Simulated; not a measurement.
# A computed series for SiS2: response to strain

The reference is SiS2 (space group Ibam, No. 72; a = 6.366 Å, b = 11.127 Å, c = 5.593 Å; made of chains). Axes: x, y, z lie along a, b, c of the conventional cell.

Strains are applied to the cell and any free atomic positions relax; under biaxial strain the out-of-plane vector relaxes too; under stress the whole cell relaxes.

The values are results of plane-wave PAW DFT at the PBE level (unnamed code 420 eV), scalar-relativistic without spin-orbit coupling, not measurements.

Notes on the quantities. energy relative to the base: free energy F.

```tsv
case	volume per atom	band gap	smallest direct gap	energy relative to the base
base	33.01 Å³	3.10 eV	3.42 eV	0 meV/atom
biaxial strain −3.58 %, plane normal [001], relaxed out of plane	?	?	3.34 eV	?
biaxial strain −0.89 %, plane normal [001], relaxed out of plane	32.43 Å³	3.08 eV	3.41 eV	0.0 meV/atom
isotropic strain +5.36 %	38.61 Å³	3.19 eV	3.50 eV	+29 meV/atom
uniaxial strain ε_xx = −4.71 %	31.46 Å³	3.04 eV	3.40 eV	+0.4 meV/atom
uniaxial strain ε_zz = −1.13 %	32.64 Å³	3.07 eV	3.41 eV	+1.2 meV/atom
uniaxial strain ε_zz = +1.46 %	33.49 Å³	3.12 eV	3.43 eV	+2.1 meV/atom
uniaxial stress, 8 GPa compression along z	31.27 Å³	2.95 eV	3.34 eV	+68 meV/atom
```

Task: Some entries are withheld; estimate them.

Result: 
- biaxial strain −3.58 %, plane normal [001], relaxed out of plane, volume per atom: 30.70 Å³
- biaxial strain −3.58 %, plane normal [001], relaxed out of plane, band gap: 3.03 eV
- biaxial strain −3.58 %, plane normal [001], relaxed out of plane, energy relative to the base: +0.7 meV/atom

A biaxial case was relaxed in a doubled cell and then solved in the primitive one. Stability under load was not tested beyond the relaxation. No dispersion term is included, though dispersion holds the chains together. The relaxed base cell is therefore far too wide across the chains (a and b), and the very small energy cost of pushing them together reflects this missing attraction, not the real crystal.
